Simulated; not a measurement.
Convergence series on AgGaS2 (I-42d, 8 atoms in the cell)

```
CELL_PARAMETERS angstrom
     -2.94365     2.94365     5.26382
      2.94365    -2.94365     5.26382
      2.94365     2.94365    -5.26382
ATOMIC_POSITIONS crystal
  Ga 0.50000 0.50000 0.00000
  Ga 0.25000 0.75000 0.50000
  Ag 0.00000 0.00000 0.00000
  Ag 0.75000 0.25000 0.50000
  S  0.87500 0.83500 0.46000
  S  0.16500 0.62500 0.04000
  S  0.37500 0.41500 0.54000
  S  0.58500 0.12500 0.96000
```

Level of theory: LDA (PW92), harder PAW files (source: dft) made with PBE (plane waves).

The starting cell has typed, rounded lattice constants, without a prior relaxation at this level. Its lattice was rescaled by a random factor within 2.5 % of one. In the base run, with a pressure of about -7 GPa the cell is away from its equilibrium volume at this level. The program's pressure includes its estimate of the finite-basis (Pulay) stress.

Held fixed: kpoints.mp_grid.grid = 5 5 5; hamiltonian.xc = lda; hamiltonian.pseudopotentials = {kind: paw, source: dft}; scf.occupations.method = gaussian; scf.occupations.width = 0.02 eV.

ΔF is the free energy per atom less that of the last row (2040 eV).

The first pressure column holds the program's estimate of the finite-basis (Pulay) stress, which hides part of the cutoff error; the other is without it.

The series runs over basis.ecutwfc = 410 eV; 510 eV; 610 eV; 715 eV; 815 eV; 920 eV; 1020 eV; 1175 eV; 1325 eV; 1530 eV; 1785 eV; 2040 eV.

Q: From which setting on does the gap on the mesh stay within 0.05 eV of the last one?

A: From basis.ecutwfc = 510 eV on; the one before it is off by 0.19 eV. The value it settles on is 0.66 eV at this level of theory and with the other settings as held.

Q: From which setting on does the largest force stay within 0.005 eV/Å of the last one?

A: From basis.ecutwfc = 715 eV on; the one before it is off by 0.0081 eV/Å. The value it settles on is 0.203 eV/Å at this level of theory and with the other settings as held.

| basis.ecutwfc | ΔF (meV/atom) | pressure (GPa) | largest force (eV/Å) | gap on the mesh (eV) | pressure at a fixed set of plane waves (GPa) | plane waves |
|---|---|---|---|---|---|---|
| 410 eV | 26055.9 | -9.01 | 0.019 | 0.472 | -908.53 | 3417 |
| 510 eV | 4233.7 | -7.48 | 0.153 | 0.652 | -192.45 | 4787 |
| 610 eV | 670.5 | -7.08 | 0.195 | 0.665 | -42.88 | 6241 |
| 715 eV | 89.4 | -7.02 | 0.201 | 0.665 | -12.97 | 7907 |
| 815 eV | 11.3 | -7.01 | 0.203 | 0.664 | -7.93 | 9629 |
| 920 eV | 1.40 | -7.00 | 0.203 | 0.664 | -7.10 | 11615 |
| 1020 eV | 0.52 | -7.00 | 0.203 | 0.664 | -7.02 | 13519 |
| 1175 eV | 0.34 | -7.00 | 0.203 | 0.664 | -7.01 | 16649 |
| 1325 eV | 0.20 | -7.00 | 0.203 | 0.664 | -7.01 | 20015 |
| 1530 eV | 0.11 | -7.00 | 0.203 | 0.664 | -7.01 | 24897 |
| 1785 eV | 0.04 | -7.00 | 0.203 | 0.664 | -7.01 | 31165 |
| 2040 eV | 0.00 | -7.00 | 0.203 | 0.664 | -7.01 | 38187 |

The gap is read on the k-point mesh of the run and can differ from the gap over the whole zone at this level.

Keys are those of the program.
